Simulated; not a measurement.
# HgTe under a change: Te → Ir

Base system: HgTe in the zinc blende structure (space group F-43m, No. 216; a = 6.510 Å).

Perturbation: every Te is replaced by Ir; the structure is relaxed again.

Calculations: Kohn–Sham DFT with the PBEsol functional, run with PAW and 420 eV plane waves, no SOC. k-mesh 14×14×14 (Γ-centred); smearing 0.05 eV (Fermi–Dirac), for the changed cell.

```yaml
lattice_parameter_a: 5.947 Å (base 6.510 Å)
shortest_interatomic_distance: 2.575 Å (base 2.819 Å)
band_gap: zero (base zero)
```

Spin-orbit coupling, missing from the scalar runs, can matter with Hg and Te. Stability against distortions was not tested. As relaxed here, HgIr is a hypothetical phase, not in the database extracts checked. All final runs are without spin polarisation. An odd electron count without spin: HgIr. HgIr has a high density of states at the Fermi level and may be magnetic at this level. The zero gap of HgTe is a property of the material: it is a semimetal with an inverted band order, whose highest filled and lowest empty bands touch at Γ by symmetry.
